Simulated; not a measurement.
Results of revPBE (plane waves, PAW) for spinel HgCr2O4.

Numerical settings: plane-wave cutoff 520 eV, 8×8×8 k mesh, Fermi–Dirac smearing 0.01 eV, spin-polarised with parallel moments, scalar-relativistic PAW data made under PBE.

Cell (relaxed at this level):

```cif
data_Cr4Hg2O8
_chemical_formula_sum 'Cr4 Hg2 O8'
_space_group_name_H-M_alt 'P 1'
_space_group_IT_number 1
_cell_length_a 6.24517
_cell_length_b 6.24517
_cell_length_c 6.24517
_cell_angle_alpha 60.000
_cell_angle_beta 60.000
_cell_angle_gamma 60.000
loop_
_space_group_symop_operation_xyz
  'x, y, z'
loop_
_atom_site_label
_atom_site_type_symbol
_atom_site_fract_x
_atom_site_fract_y
_atom_site_fract_z
_atom_site_occupancy
Cr1 Cr 0.62500 0.12500 0.62500 1
Cr2 Cr 0.12500 0.62500 0.62500 1
Cr3 Cr 0.62500 0.62500 0.12500 1
Cr4 Cr 0.62500 0.62500 0.62500 1
Hg1 Hg 0.00000 0.00000 0.00000 1
Hg2 Hg 0.25000 0.25000 0.25000 1
O1 O 0.39662 0.81015 0.39662 1
O2 O 0.43985 0.85338 0.85338 1
O3 O 0.39662 0.39662 0.81015 1
O4 O 0.85338 0.43985 0.85338 1
O5 O 0.39662 0.39662 0.39662 1
O6 O 0.85338 0.85338 0.85338 1
O7 O 0.81015 0.39662 0.39662 1
O8 O 0.85338 0.85338 0.43985 1
```
Starting moments (μB, in the order of the record's atoms Cr Cr Cr Cr Hg Hg O O O O O O O O): 3.0 3.0 3.0 3.0 0.0 0.0 0.0 0.0 0.0 0.0 0.0 0.0 0.0 0.0.

### Question
Give the computed bulk modulus B0 and pressure derivative B′ of the bulk modulus.

### Answer

- bulk modulus B0 = 147 GPa
- pressure derivative B′ of the bulk modulus = 4.7

Note: the magnetic order was assumed, not searched for or taken from measurement; the volume lies 7 % above that of the published cell; functionals without U or exact exchange can leave correlated insulators metallic, so the missing gap need not be real.

Spin–orbit coupling is not included; it can open a gap where bands touch, and shift volumes and moduli.

It cost around 29 core-minutes (rough) of CPU time.

The program is a code for electronic structure.
